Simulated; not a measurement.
## Short convergence ladders for the (001) slab of Sb (cut from a parent of space group no. 166; 6 atoms in the cell)

```xyz
6
Lattice="4.3316 0.0000 0.0000 -2.1658 3.7512 0.0000 0.0000 0.0000 23.8124" Properties=species:S:1:pos:R:3 pbc="T T T"
Sb     0.0000     0.0000     7.0000
Sb     2.1658     1.2504    16.8124
Sb     2.1658     1.2504    10.7755
Sb     0.0000     2.5008     9.2615
Sb     0.0000     2.5008    14.5509
Sb     0.0000     0.0000    13.0370
```

Base method: PBEsol, default PAW files made with PBE (plane waves).

Base settings: basis.ecutwfc = 30.9 Ry; kpoints.mp_grid.grid = 8 8 1; hamiltonian.xc = pbesol; hamiltonian.pseudopotentials = {kind: paw} (the program's default PAW files); scf.occupations.method = fermi_dirac; scf.occupations.width = 0.0073 Ry.

The count of work is k-points × plane waves × bands × iterations; it is no time. 

**The vacuum**

The mesh stays at the base's, so the ladder's end is converged at best in this setting alone.

Only quantities that move along the ladder and can be compared are tabulated.

```csv
vacuum between outermost atoms (Å),free energy less the last step's (meV/atom),largest difference of a force vector from the last step's (eV/Å),count of work / last
3.0,-123.08,1.037,0.32
4.0,-31.26,0.254,0.34
5.0,-6.51,0.050,0.37
6.0,-1.41,0.006,0.40
7.0,-0.39,0.001,0.42
8.0,-0.12,0.000,0.45
10.0,-0.01,0.000,0.50
12.0,0.01,0.000,0.55
14.0,0.01,0.000,0.60
17.0,0.01,0.000,0.68
20.0,0.01,0.000,0.75
25.0,0.01,0.000,0.87
30.0,0.00,0.000,1.0
```

Smallest vacuum between outermost atoms (Å) that holds the forces within 0.02 eV/Å of the last step, with all finer ones: 6.0, at 0.40 of the last step's count of work; the step before is off by 0.050 eV/Å.

Smallest vacuum between outermost atoms (Å) that holds the free energy within 0.5 meV/atom of the last step, with all finer ones: 7.0, at 0.42 of the last step's count of work; the step before is off by 1.4 meV/atom.

**The plane-wave cutoff**

The mesh stays at the base's, so the ladder's end is converged at best in this setting alone.

Only quantities that move along the ladder and can be compared are tabulated.

| basis.ecutwfc | free energy less the last step's (meV/atom) | largest difference of a force vector from the last step's (eV/Å) | count of work / last |
|---|---|---|---|
| 15.4 Ry | 6803.30 | 0.476 | 0.14 |
| 18.4 Ry | 1101.81 | 0.172 | 0.17 |
| 21.7 Ry | 118.89 | 0.014 | 0.21 |
| 26.1 Ry | 4.15 | 0.001 | 0.28 |
| 30.9 Ry | 1.54 | 0.000 | 0.36 |
| 37.1 Ry | 0.23 | 0.000 | 0.46 |
| 46.3 Ry | 0.07 | 0.000 | 0.65 |
| 61.7 Ry | 0.00 | 0.000 | 1.0 |

Coarsest basis.ecutwfc that holds the free energy within 2 meV/atom of the last step, with all finer ones: 30.9 Ry, at 0.36 of the last step's count of work; the step before is off by 4.1 meV/atom.

Coarsest basis.ecutwfc that holds the forces within 0.01 eV/Å of the last step, with all finer ones: 26.1 Ry, at 0.28 of the last step's count of work; the step before is off by 0.014 eV/Å.

On the base run: the starting cell has typed, rounded lattice constants, without a prior relaxation at this level. The slab is cut from that crystal, and its faces are unrelaxed. Both cuts go through the strongly bonded bilayers of Sb and leave half a bilayer on each face; the natural cleavage runs between bilayers. Its lattice was rescaled by up to half a per cent. In the base run, forces exceed 1 eV/Å.

Keys are those of the program.
